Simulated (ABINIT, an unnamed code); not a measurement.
An ABINIT input for a self-consistent single point of NiS (P6_3/mmc, 4 atoms in the cell) (DFT, PBEsol, plane waves, norm-conserving pseudopotentials (PseudoDojo nc-sr-04 PBEsol standard)):

```
# NiS, PseudoDojo nc-sr-04 PBEsol standard
pp_dirpath "./"
pseudos "Ni.upf, S.upf"
acell 3*1.0
rprim
         6.4461599671   -0.0000004516    0.0000000000
        -3.2230795925    5.5825385142    0.0000000000
         0.0000000000    0.0000000000    9.7134511731
natom 4
ntypat 2
znucl 28 16
typat 1 1 2 2
xcart
         0.0000000000    0.0000000000    4.8567255865
         0.0000000000    0.0000000000    0.0000000000
         0.0000002607    3.7216921922    7.2850883798
         3.2230801139    1.8608458703    2.4283627933
ecut 98 Ry
occopt 3
tsmear 0.00367493
nband 31
kptopt 1
ngkpt 15 15 9
nshiftk 1
shiftk 0 0 0
nstep 60
tolvrs 1.0e-10
prtwf 0
prtden 0
enunit 2
```

Q: Translate this input to the unnamed code.

A: This is the input that was run; spellings and numerical settings could be chosen otherwise.

Unnamed-code input:
```yaml
crystal:
  lattice:
    - [3.41116100, 0.00000000, 0.00000000]
    - [-1.70558000, 2.95415200, 0.00000000]
    - [0.00000000, 0.00000000, 5.14013700]
  atoms:
    - { symbol: Ni, position: [0.00000000, 0.00000000, 0.50000000] }
    - { symbol: Ni, position: [0.00000000, 0.00000000, 0.00000000] }
    - { symbol: S, position: [0.33333300, 0.66666700, 0.75000000] }
    - { symbol: S, position: [0.66666700, 0.33333300, 0.25000000] }
kpoints:
  mp_grid: { grid: [15, 15, 9] }
hamiltonian:
  xc: pbesol
  pseudopotentials: { paw: { folder: ./paw }, kind: paw }
scf:
  occupations: { method: fermi_dirac, width: 0.1 }
output:
  forces: true
  eigenvalues: true
  stress: true
```

Basis settings and potentials, where a program has them, do not carry over. This input uses DFT, PBEsol, plane waves, PAW files made with PBE. Both were run: pressure -2.46 GPa in ABINIT and -2.37 in the unnamed code. The unnamed code's pressure is the one without its finite-basis correction.

On the unnamed code: the starting cell comes from a database of computed structures (which also holds hypothetical and non-ambient phases and stackings), without a prior relaxation at this level. Its lattice was rescaled by a random factor within 2.5 % of one. Spin polarisation is off, so a magnetic state, if there is one, cannot be reached.

On ABINIT: the starting cell comes from a database of computed structures (which also holds hypothetical and non-ambient phases and stackings), without a prior relaxation at this level. Its lattice was rescaled by a random factor within 2.5 % of one. Spin polarisation is off, so a magnetic state, if there is one, cannot be reached.
